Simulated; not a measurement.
# By hand: formation energy of the neutral Be_N in AlN (wurtzite, P6₃mc)

We look at the formation energy of the neutral Be_N in AlN (wurtzite, P6₃mc). Reaction: Be (hcp) + 36 AlN (wurtzite) → cell A + 1/2 N2 (gas).

A: a supercell of 72 sites of AlN (wurtzite, P6₃mc) with Be on a N site (4 Al at 2.12–2.16 Å); an odd number of electrons; spin state with PBE: net moment 3.0 μB a cell.

Method: PAW, neutral cells at 0 K with nuclei at rest, on structures from PBE. The program runs with its PAW set soft_1. Other levels take these structures. The lattices are those relaxed with PBE, so at other levels the solids can be strained, which adds to the spread. Larger cells are relaxed from a start prepared with the learned potential CHGNet, on a coarser mesh till forces fall under 0.03 eV/Å, which some starts already meet. A dispersion term (D3(BJ), or D4 for r2SCAN) was computed beside these levels and is taken off wherever the name lacks it. Space groups of crystals are read within 0.01 Å. Spin states are those reached from the starting moments, not proven ground states. Mesh and cell size may move defect energies by 0.1 eV or more. The value holds for the reservoirs listed; other chemical potentials shift it. Cell A has symmetry P3m1 within 0.02 Å and got no random move, so less symmetric positions, which may lie lower, weren't tried.

Total energies of the cells in eV, at zero smearing width. They compare only within one column; the weights balance every element.

```json
[
 {"cell": "A: AlN:Be_N", "atoms": "72", "weight": "+1", "r2SCAN": "-33124.17653", "LDA": "-31739.14061"},
 {"cell": "Be (hcp)", "atoms": "2", "weight": "−1/2", "r2SCAN": "-186.67793", "LDA": "-176.45764"},
 {"cell": "AlN (wurtzite)", "atoms": "72", "weight": "−1", "r2SCAN": "-33425.25454", "LDA": "-32034.02320"},
 {"cell": "N2 (gas)", "atoms": "2", "weight": "+1/2", "r2SCAN": "-769.62317", "LDA": "-747.15631"}
]
```

r2SCAN: (-33124.17653) − 1/2 × (-186.67793) − (-33425.25454) + 1/2 × (-769.62317) = 9.605 eV.

LDA: (-31739.14061) − 1/2 × (-176.45764) − (-32034.02320) + 1/2 × (-747.15631) = 9.533 eV.

What follows from the r2SCAN value: The value above is the N-rich limit, with N2 (gas) as reservoir. The host forms with -1.63 eV/atom at this level, so before it gives way to its other element Δμ(N) can go down to -1.63 × 2 = -3.26 eV (other compounds may narrow the range). The defect releases 1 N, so the N-poor limit is 9.61 + 1 × (-3.26) = 6.35 eV.
